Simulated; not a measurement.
Worked example: self-consistent single point of InCu₃ (P6_3/mmc, 8 atoms in the cell) in the unnamed code.

Method: PBEsol with spin-orbit coupling, PAW files made with PBE (plane waves; the unnamed code).

```yaml
crystal:
  lattice:
    - [5.56792, 0.00000, 0.00000]
    - [-2.78396, 4.82196, 0.00000]
    - [0.00000, 0.00000, 4.42199]
  atoms:
    - { symbol: In, position: [0.33333, 0.66667, 0.75000] }
    - { symbol: In, position: [0.66667, 0.33333, 0.25000] }
    - { symbol: Cu, position: [0.15638, 0.31276, 0.25000] }
    - { symbol: Cu, position: [0.84362, 0.68724, 0.75000] }
    - { symbol: Cu, position: [0.84362, 0.15638, 0.75000] }
    - { symbol: Cu, position: [0.15638, 0.84362, 0.25000] }
    - { symbol: Cu, position: [0.68724, 0.84362, 0.25000] }
    - { symbol: Cu, position: [0.31276, 0.15638, 0.75000] }
```

Reference input (self-consistent single point, DFT, PBEsol, plane waves, PAW files made with PBE): kpoints.mp_grid.grid = 5 5 5; hamiltonian.xc = pbesol; hamiltonian.pseudopotentials = {kind: paw} (the program's default PAW files); scf.occupations.method = fermi_dirac; scf.occupations.width = 0.05 eV. This run's input differs from it in these lines:

Unnamed-code input:
```diff
@@ -19,3 +19,6 @@
   xc: pbesol
-  pseudopotentials: { paw: { folder: ./paw }, kind: paw }
+  pseudopotentials: { paw: { folder: ./paw }, kind: paw_fr }
+magnetization:
+  noncollinear: true
+  spin_orbit: true
 scf:
```

The program printed (abridged):

```
SCF iter   1: F=—  HF=-50597.466507 eV  |F-HF|=—  |Δ(HF+E_count)|=         —  Δρ=2.69e-1  dr2=5.58e1  dr2_m=0.00e0 (ungated)  ethr=3.10e-3  |M|=0.00e0 ∫|m|=0.00e0 μB  |m|>n=0.0e0 m-floor=0.0e0 τ_xc=0.0e0  β_m=0.30  ⟨swp⟩=5.9  Hψ=5599  notcnv=0  defer=148
all-band conjugate gradients solve this SCF's bands
preconditioner: auto → Kerker (q_TF=auto, 2.804 Å⁻¹)
spin=Noncollinear: Kerker preconditioning applied to the charge; magnetization (m_x, m_y, m_z) channels mix plain (no charge-response kernel on spin).
   [... lines left out ...]
SCF iter   9: F=—  HF=-50589.219820 eV  |F-HF|=—  |Δ(HF+E_count)|=   1.58e-5  Δρ=3.19e-5  dr2=1.24e-6  dr2_m=0.00e0 (ungated)  ethr=3.93e-9  |M|=0.00e0 ∫|m|=0.00e0 μB  |m|>n=0.0e0 m-floor=0.0e0 τ_xc=0.0e0  β_m=0.98  ⟨swp⟩=2.0  Hψ=1799  notcnv=0  defer=310
SCF iter  10: F=-50589.219819 eV  HF=-50589.219819 eV  |F-HF|=1.04e-8  |Δ(HF+E_count)|=   2.39e-7  Δρ=3.93e-6  dr2=2.19e-8  dr2_m=0.00e0 (ungated)  ethr=7.14e-11  |M|=0.00e0 ∫|m|=0.00e0 μB  |m|>n=0.0e0 m-floor=0.0e0 τ_xc=0.0e0  ⟨swp⟩=8.1  Hψ=5978  notcnv=0
SCF 1 converged in 10 iterations: F = -50589.219819 eV  dr2 = 2.19e-8
Magnetization: |M| = 0.0000 μB,  M = (+0.0000, +0.0000, +0.0000) μB
Absolute magnetization: 0.0000 μB (∫|m|)
  site 0: m = (+0.0000, +0.0000, +0.0000) μB, |m| = 0.0000 μB  (R = 1.15 Å)
  site 1: m = (+0.0000, +0.0000, +0.0000) μB, |m| = 0.0000 μB  (R = 1.15 Å)
  site 2: m = (+0.0000, +0.0000, +0.0000) μB, |m| = 0.0000 μB  (R = 1.08 Å)
  site 3: m = (+0.0000, +0.0000, +0.0000) μB, |m| = 0.0000 μB  (R = 1.08 Å)
  site 4: m = (+0.0000, +0.0000, +0.0000) μB, |m| = 0.0000 μB  (R = 1.08 Å)
  site 5: m = (+0.0000, +0.0000, +0.0000) μB, |m| = 0.0000 μB  (R = 1.08 Å)
  site 6: m = (+0.0000, +0.0000, +0.0000) μB, |m| = 0.0000 μB  (R = 1.08 Å)
  site 7: m = (+0.0000, +0.0000, +0.0000) μB, |m| = 0.0000 μB  (R = 1.08 Å)
Free energy (F): -50589.219819 eV
   [... lines left out ...]
Fermi energy:    14.217743 eV
   [... lines left out ...]
  atom   8  Cu    -0.08651622    -0.04995016     0.00000000
--- Stress (GPa, compression-positive) ---
       -8.930857      -0.000000       0.000000
        0.000000      -8.930857       0.000000
        0.000000       0.000000      -9.862503
  P = ⅓ Tr σ = -9.2414 GPa (-92.414 kbar)
  The stress holds the Pulay correction. Without it, at fixed plane waves, as pw.x and ABINIT print it: P = -9.3525 GPa
```

The run converged in 10 iterations. Against the reference run the pressure hardly changes (-9.18 to -9.24 GPa) and the largest force hardly changes (0.101 to 0.100 eV/Å).

The starting cell comes from a database of computed structures (which also holds hypothetical and non-ambient phases and stackings), without a prior relaxation at this level. Its lattice was rescaled by a random factor within 2.5 % of one. With a pressure of about -9 GPa the cell is away from its equilibrium volume at this level. The unnamed code's pressure includes its estimate of the finite-basis (Pulay) stress.

Cost on one core of a shared machine: roughly 60 s.
